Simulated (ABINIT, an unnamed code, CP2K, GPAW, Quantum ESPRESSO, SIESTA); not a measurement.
Ba3P2 (Pm-3m, 5 atoms in the cell) computed with different codes at matched settings

Self-consistent single point.

```
Ba3P2
1.0
    6.04929     0.00000     0.00000
    0.00000     6.04929     0.00000
    0.00000     0.00000     6.04929
Ba P
3 2
Cartesian
  0.00000   3.02465   3.02465
  3.02465   0.00000   3.02465
  3.02465   3.02465   0.00000
  0.00000   0.00000   0.00000
  3.02465   3.02465   3.02465
```

All programs got the same cell, k-point mesh and kind of occupations (in the unnamed code's words: kpoints.mp_grid.grid = 3 3 3; scf.occupations.method = gaussian; scf.occupations.width = 0.0147 Ry); potentials, basis and cutoffs are each program's usual ones.

```json
[
 {"code": "GPAW", "model": "PBEsol, GPAW PAW datasets PBEsol (made by gpaw-setup)", "pressure (GPa)": "-1.10", "k-points": "4", "cutoff": "600 eV"},
 {"code": "CP2K", "model": "PBEsol, GPW, DZVP-MOLOPT-PBE-GTH basis, GTH-PBE potentials (POTENTIAL_UZH)", "pressure (GPa)": "-0.64", "k-points": "14", "cutoff": "grid 500 Ry"},
 {"code": "SIESTA", "model": "GGA PBEsol, numerical atomic orbitals DZP, PseudoDojo PBEsol standard norm-conserving potentials (rewritten from UPF to PSML)", "pressure (GPa)": "1.92", "k-points": "14", "cutoff": "grid 300 Ry"},
 {"code": "unnamed code", "model": "PBEsol, PAW files made with PBE", "pressure (GPa)": "-1.43", "k-points": "4", "cutoff": "30.9 Ry"},
 {"code": "Quantum ESPRESSO", "model": "PBEsol, PseudoDojo standard norm-conserving (PBESOL) pseudopotentials", "pressure (GPa)": "-1.46", "k-points": "4", "cutoff": "60 Ry"},
 {"code": "ABINIT", "model": "PBEsol, norm-conserving pseudopotentials (PseudoDojo nc-sr-04 PBEsol standard)", "pressure (GPa)": "-1.46", "k-points": "4", "cutoff": "28 Ha"}
]
```

No clean gap comes from GPAW, CP2K, SIESTA, Quantum ESPRESSO and ABINIT: levels at the Fermi energy touch, overlap or are partly filled at this smearing.

The spread over the programs that give each value: pressure within 3.38 GPa.

The starting cell comes from a database of computed structures (which also holds hypothetical and non-ambient phases and stackings), without a prior relaxation at this level. On the unnamed code's run: A gap is left out here, as mesh or smearing make it unsure.

### Question
Why do the programs differ, and what cannot be compared?

### Answer
Differences of this kind can come from the potentials, where these differ, and from what each basis and cutoff leave unconverged. The zero of total energies and Fermi levels follows the potentials and each program's conventions, so they are not compared here. CP2K and SIESTA use small atom-centred bases, whose incompleteness enters pressures, forces and empty levels differently from a plane-wave cutoff. The unnamed code's pressure is given at a fixed set of plane waves, as the other plane-wave codes print theirs. The unnamed code's smearing width of 0.0147 Ry equals the 0.2 eV of the others, so the width is no cause of the differences. The programs reduce the same mesh by symmetry to different extents, which changes the work and not the result. In the pressure, SIESTA (by 3.37) lies more than 1 GPa from the median of the plane-wave programs.

The shared mesh is coarse (it stands for a supercell whose shortest vector is 18 Å), so the values are not converged in it.

Left out of this page: Elk and FLEUR (not drawn, or without a comparable value).

The unnamed code is a first-principles code.

Keys are those of the unnamed code.
